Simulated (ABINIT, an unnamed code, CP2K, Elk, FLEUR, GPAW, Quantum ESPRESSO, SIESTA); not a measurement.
One structure in several programs: BeO (P6_3mc, 4 atoms in the cell)

Self-consistent single point.

```xyz
4
Lattice="2.6673 0.0000 0.0000 -1.3337 2.3100 0.0000 0.0000 0.0000 4.3323" Properties=species:S:1:pos:R:3 pbc="T T T"
Be     0.0000     1.5400     0.0007
Be     1.3337     0.7700     2.1668
O      0.0000     1.5400     1.6347
O      1.3337     0.7700     3.8009
```

Shared settings, as the unnamed code writes them: kpoints.mp_grid.grid = 7 7 4; scf.occupations.method = fixed. Potentials and cutoffs stand in the table.

| code | model | pressure (GPa) | largest force (eV/Å) | gap on the mesh (eV) | cutoff |
|---|---|---|---|---|---|
| FLEUR | LDA (Perdew-Zunger), all-electron FLAPW (FLEUR), scalar-relativistic valence | – | – | 7.993 | Kmax 4.2 1/bohr |
| Elk | LDA (PW92), all-electron FP-LAPW, Elk's shipped species files, APW+lo basis with extra local orbitals | – | – | 7.913 | rgkmax 7.5 |
| SIESTA | LDA PW92, numerical atomic orbitals TZP, PseudoDojo LDA standard norm-conserving potentials (rewritten from UPF to PSML) | -0.80 | 0.015 | 7.963 | grid 400 Ry |
| ABINIT | LDA (PW92), norm-conserving pseudopotentials (PseudoDojo nc-sr-04 LDA standard) | -1.47 | 0.020 | 7.982 | 44 Ha |
| Quantum ESPRESSO | LDA (PZ), GBRV 1.5 ultrasoft (LDA) pseudopotentials | -0.09 | 0.019 | 7.944 | 40 Ry |
| unnamed code | LDA (PW92), default PAW files made with PBE | -1.85 | 0.020 | 7.913 | default |
| GPAW | LDA (Perdew-Wang 92), GPAW PAW datasets LDA (gpaw-data 1.0.1) | – | 0.016 | 7.901 | 950 eV |
| CP2K | LDA (Pade form), GPW, DZVP-MOLOPT-SR-GTH basis, GTH-PADE potentials (GTH_POTENTIALS) | 2.04 | 0.005 | 7.914 | grid 600 Ry |

A dash marks a value that a program does not give, or that is left out as unsure.

Gaps are read on the mesh.

The spread over the programs that give each value: pressure within 3.89 GPa; largest force within 0.015 eV/Å; gap on the mesh within 0.092 eV.

SIESTA and CP2K use small atom-centred bases, whose incompleteness enters pressures, forces and empty levels differently from a plane-wave cutoff. FLEUR and Elk treat all electrons, but the usual bases taken here (sphere radii, linearisation, local orbitals, empty states) were not tested for convergence, so the values are no reference for the others. The unnamed code's pressure is given at a fixed set of plane waves, as the other plane-wave codes print theirs; with its correction for the finite basis it is -0.66 GPa (the shift of 1.20 GPa shows how far the cutoff is from converged). The pressure of GPAW is left out: its cutoff lies under the one at which its stress was checked. The same LDA comes in different parametrisations, which differ slightly. In the pressure, Quantum ESPRESSO (by 1.38) and CP2K (by 3.52) lie more than 1 GPa from the median of the plane-wave programs.

The starting cell comes from a database of computed structures (which also holds hypothetical and non-ambient phases and stackings), without a prior relaxation at this level. Its lattice was rescaled by a random factor within 2.5 % of one.

Keys are those of the unnamed code.
